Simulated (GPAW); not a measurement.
A user runs GPAW on CdSe (F-43m, 2 atoms in the cell) and asks whether the run is sound. The aim is a self-consistent single point with DFT PBE, plane waves, GPAW PAW datasets PBE (gpaw-data 1.0.1).

Cell that was meant: a = 4.4249 Å, b = 4.4249 Å, c = 4.4249 Å, α = 60.00°, β = 60.00°, γ = 60.00°.

Part of the input:

```python
calc = GPAW(mode=PW(600),
            xc='PBE',
            kpts=monkhorst_pack((9, 9, 9)) + [0.5 / 9, 0.5 / 9, 0.5 / 9],
            occupations=FermiDirac(2.0),
            nbands=-6,
            convergence={'forces': 0.001, 'bands': -4},
            symmetry={'symmorphic': False, 'tolerance': 0.0005},
```

The program printed (abridged):

```
Input parameters:
  convergence: {bands: -4,
                forces: 0.001}
  kpts: [[-0.38888889 -0.38888889 -0.38888889],
   [... lines left out ...]
   1 Se     4.693368    4.693368    4.693368    ( 0.0000,  0.0000,  0.0000)

Unit cell:
           periodic     x           y           z      points  spacing
  1. axis:    yes    0.000000    3.128912    3.128912    25     0.1445
  2. axis:    yes    3.128912    0.000000    3.128912    25     0.1445
  3. axis:    yes    3.128912    3.128912    0.000000    25     0.1445

  Lengths:   4.424950   4.424950   4.424950
  Angles:   60.000000  60.000000  60.000000

Effective grid spacing dv^(1/3) = 0.1577
     iter     time        total  log10-change:
                         energy   eigst   dens  force
iter:   1 --:--:--    -4.502912   +0.28
iter:   2 --:--:--    -4.429305   -1.30  -1.36
iter:   3 --:--:--    -4.425045   -1.56  -1.40
iter:   4 --:--:--    -4.487499   -2.27  -1.67
iter:   5 --:--:--    -4.421185   -2.84  -1.82
iter:   6 --:--:--    -4.414632   -4.05  -2.66
iter:   7 --:--:--    -4.422789c  -4.12  -2.71
iter:   8 --:--:--    -4.414906c  -4.53  -2.94
iter:   9 --:--:--    -4.414248c  -6.03  -3.68
iter:  10 --:--:--    -4.414106c  -7.07  -3.76
iter:  11 --:--:--    -4.413578c  -6.94  -3.77
iter:  12 --:--:--    -4.412998c  -7.44c -4.10c
iter:  13 --:--:--    -4.412702c  -8.47c -4.40c -17.04c
Converged after 13 iterations.

Dipole moment: (3.417525, 3.417525, 3.417525) |e|*Ang

Energy contributions relative to reference atoms: (reference = -218276.650467)

Kinetic:        +16.158788
Potential:       -9.928608
External:        +0.000000
XC:              -4.418590
Entropy (-ST):  -12.628244
Local:           +0.089829
SIC:             +0.000000
--------------------------
Free energy:    -10.726824
Extrapolated:    -4.412702

Showing only first 2 kpts
 Kpt  Band  Eigenvalues  Occupancy
  0     7      2.12331    1.41463
  0     8      2.15086    1.40891
  0     9      3.71864    1.04233
  0    10      8.14584    0.21264

  1     7      2.23053    1.39219
  1     8      2.23053    1.39219
  1     9      3.23903    1.16085
  1    10      8.40569    0.18918

Fermi level: 3.88806

No gap
No difference between direct/indirect transitions
Energy (eV): -4.412702

Forces in eV/Ang:
  0 Cd    0.00000    0.00000   -0.00000
  1 Se    0.00000   -0.00000   -0.00000

Stress tensor:
    -0.064664    -0.000000     0.000000
    -0.000000    -0.064664     0.000000
     0.000000     0.000000    -0.064664
Stress (GPa, Voigt): [-10.3603 -10.3603 -10.3603   0.       0.      -0.    ]
```

Task: Is this run sound? If not, what is wrong?

Result: The run is not sound. The fault is a smearing width that is far too large. A width of many tenths of an electronvolt moves electrons far across the Fermi level or the gap, and the free energy and its derivatives carry a large smearing term. To fix it, use a width small against the gap or band features. The run converged in 13 iterations without an error; against the sound input the free energy drops by 2.52 eV/atom, the pressure goes from -1.43 to 10.36 GPa and no clean gap remains on the mesh (levels overlap or are partly filled), against 0.84 eV before.

The sound input it was made from differs as follows (other fixes are possible):
```diff
-            occupations=FermiDirac(2.0),
+            occupations=FermiDirac(0.02),
```

With that input, the run converged in 14 iterations: free energy E − TS (from the program's reference atoms) -5.6857 eV; top of the valence band (on the code's own zero) 2.75 eV; gap on the k-point mesh 0.84 eV (the shifted mesh misses Γ, where both band edges of zincblende CdSe lie, so the true PBE gap of this cell is smaller); pressure -1.43 GPa (DFT PBE, plane waves, GPAW PAW datasets PBE (gpaw-data 1.0.1)).

On the sound input: the starting cell comes from a database of computed structures (which also holds hypothetical and non-ambient phases and stackings), without a prior relaxation at this level. Its lattice was rescaled by a random factor within 2.5 % of one.
